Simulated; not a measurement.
**FeB4, pressure series**

Base system: FeB4 (space group Pnnm, No. 58; a = 4.465 Å, b = 5.261 Å, c = 2.989 Å; non-magnetic).

Cell and atoms are relaxed at each pressure.

The values are results of PBEsol (PAW; 420 eV plane waves; no SOC), not measurements.

Two rows of this table had their results exchanged by mistake.

| pressure | volume per atom (Å³) | shortest distance (Å) | band gap |
|---|---|---|---|
| pressure −2 GPa | 7.07 | 1.701 | zero |
| pressure −1 GPa | 7.05 | 1.700 | zero |
| pressure 0.3 GPa | 6.79 | 1.687 | zero |
| pressure 0.7 GPa | 7.00 | 1.698 | zero |
| pressure 1.5 GPa | 6.98 | 1.697 | zero |
| pressure 3 GPa | 6.95 | 1.695 | zero |
| pressure 5 GPa | 6.90 | 1.693 | zero |
| pressure 7.5 GPa | 6.85 | 1.690 | zero |
| pressure 10 GPa | 7.01 | 1.698 | zero |

Problem. Which two?

Solution. The rows for pressure 0.3 GPa and pressure 10 GPa: the volume has to fall steadily with pressure, so 7.01 Å³ belongs to pressure 0.3 GPa and 6.79 Å³ to pressure 10 GPa.

Load acts through the strain it causes; cell and atoms are relaxed under it. Stability against distortions was not tested. No other phases were tried under pressure. Seeded moments were not kept for the base. All final runs are without spin polarisation.
